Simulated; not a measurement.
C vacancy + C vacancy + Sc interstitial (diamond host)

Computed with PBE, PAW (plane waves to 420 eV). The supercell holds 64 host sites (2×2×2 repeats of a cell of 8 atoms), with a 2×2×2 shifted k-point sampling for the final energies. Sites at the start: the C site; C 1.55 Å away; midway between the emptied sites. Charged cells carry a point-charge image correction with potential alignment at far atoms. Dielectric constants: PBE linear response of the host. Host gap at this level: 4.13 eV. Finite-size and sampling errors can reach tenths of an eV here. The semilocal functional narrows the gap, so deep levels can fall outside it. Spin–orbit coupling is left out. Each state is the lowest found from its start.

Formation energies E_f are given with the Fermi level at the valence-band maximum. Chemical conditions: impurity bounded by its compound with the host (Δμ(C) = 0.14 eV, Δμ(Sc) = -0.97 eV, bounded by Sc4C3 (I-43d); only phases computed here count, gases as isolated molecules at 0 K). Reference phases: C: graphite, Sc: hcp Sc.

The name describes the start; the neighbours show where the atoms ended.

Charges with a result: +1, 0, −1, −2. Others weren't obtained, and one of them could lie lower, also by skipping a charge.

```
charge         moment (μB)  point group  largest move off a lattice site (Å)  neighbours of the last Sc atom of the defect at the end (Å)  image correction with alignment (eV)  E_f, impurity bounded by its compound with the host (eV)  above the lowest spin state (eV)
------  ------------------  -----------  -----------------------------------  -----------------------------------------------------------  ------------------------------------  --------------------------------------------------------  --------------------------------
+1      not spin-polarised          D3d                                 0.17               C 2.11, C 2.11, C 2.11, C 2.11, C 2.11, C 2.11                                  0.51                                                      9.13                              0.00
+1                     0.0          D3d                                 0.17               C 2.11, C 2.11, C 2.11, C 2.11, C 2.11, C 2.11                                  0.51                                                      9.13                              0.00
0†                     1.0            –                                 0.16               C 2.10, C 2.10, C 2.10, C 2.10, C 2.10, C 2.10                                  0.00                                                      9.61                              0.00
−1†                    1.0            –                                 0.16               C 2.10, C 2.10, C 2.10, C 2.10, C 2.10, C 2.10                                  0.19                                                         –                              0.00
−1†     not spin-polarised            –                                 0.16               C 2.10, C 2.10, C 2.10, C 2.10, C 2.10, C 2.10                                  0.19                                                         –                              0.03
−2†               quenched            –                                 0.16               C 2.09, C 2.09, C 2.09, C 2.10, C 2.10, C 2.10                                  1.10                                                         –                              0.00
```

† Not settled in this cell, so no level is given: charge 0: a level filled in part; charge −1: a level filled in part; charge −2: a level filled in part. An isolated defect would have an even moment in μB at charge −1 (even electron count) and an odd one at −2 (odd count). The moments found there, and the 0.03 eV between the spin states at −1, come from the part filling and don't show the true spin states.

Point groups are those of the whole cell at tolerances of 0.03 and 0.1 Å ("near" where only the looser one holds); none is given for unsettled states.

Starting moments that weren't kept: charge +1 began with 2 μB and ended with 0.0; charge −1 began with 2 μB and ended with 1.0; charge −2 began with 1 μB and ended with 0.0.

Flagged in the runs: a doubtful potential alignment.

All states together cost about 25 core-minutes (a rough figure).
